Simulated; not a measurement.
Results of r²SCAN (plane waves, PAW) for zinc-blende ZnO (metastable phase).

Run with plane-wave cutoff 560 eV, 12×12×12 k mesh, Fermi–Dirac smearing 0.01 eV, scalar-relativistic PAW data made under PBE.

The direct gap at Γ against volume; x = 100 ln(V/11.795 Å³). One gap is withheld.

```
V (Å³/atom)      x  gap (eV)
-----------  -----  --------
11.087       -6.19     1.215
11.323       -4.08     1.186
11.559       -2.02     1.158
11.795        0.00     1.129
12.031        1.98     1.101
12.267        3.92     1.072
12.503        5.83         ?
```

Q: Fit a straight line to the rows shown, give the volume deformation potential and predict the withheld gap.

A: Means of the 6 rows: x̄ = -1.065, ȳ = 1.1435 eV. Σ(x − x̄)(y − ȳ) = -1.0097 and Σ(x − x̄)² = 71.524, so the slope is -0.0141 eV per unit of x, and dE_g/d ln V = -1.4 eV. At x = 5.83: 1.1435 + (-0.0141) × (5.83 − (-1.065)) = 1.046 eV. The run gives 1.044 eV, 0.002 eV below the line.

Measured, for comparison: band gap 3.27 eV (temperature not stated, not corrected to a static lattice, thin film (phase not grown in bulk); the source names no primary; as tabulated in Aras and Kılıç (2014), arXiv:1312.4272). Computed less measured: band gap -2.14 eV.

Note: the relaxation could not lower the start's symmetry, so the cell can be a saddle point above a distorted one.
